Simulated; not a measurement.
Results of r²SCAN0 (PAW) for rutile ZnF2.

Run with plane-wave cutoff 520 eV, 6×6×8 k mesh (along the axes of the cell as run), Fermi–Dirac smearing 0.01 eV, scalar-relativistic PAW data made under PBE.

Cell (measured lattice):

```cif
data_F4Zn2
_chemical_formula_sum 'Zn2 F4'
_space_group_name_H-M_alt 'P 1'
_space_group_IT_number 1
_cell_length_a 4.70400
_cell_length_b 4.70400
_cell_length_c 3.13400
_cell_angle_alpha 90.000
_cell_angle_beta 90.000
_cell_angle_gamma 90.000
loop_
_space_group_symop_operation_xyz
  'x, y, z'
loop_
_atom_site_label
_atom_site_type_symbol
_atom_site_fract_x
_atom_site_fract_y
_atom_site_fract_z
_atom_site_occupancy
Zn1 Zn 0.00000 0.00000 0.00000 1
Zn2 Zn 0.50000 0.50000 0.50000 1
F1 F 0.30240 0.30240 0.00000 1
F2 F 0.80240 0.19760 0.50000 1
F3 F 0.19760 0.80240 0.50000 1
F4 F 0.69760 0.69760 0.00000 1
```

### Question
What does this level give for the band gap?

### Answer

- band gap = 7.38 eV (on the SCF k mesh) (direct)

Measured, for comparison: band gap 7.5 ± 0.5 eV (temperature not stated, midpoint of the printed range; as tabulated in Kurzydłowski et al. (2020), arXiv:1912.01850).

Note: cell and atoms aren't relaxed at this level (largest force component 0.06 eV/Å, pressure -2.4 GPa).

The computed numbers hold no vibrational or temperature effects.
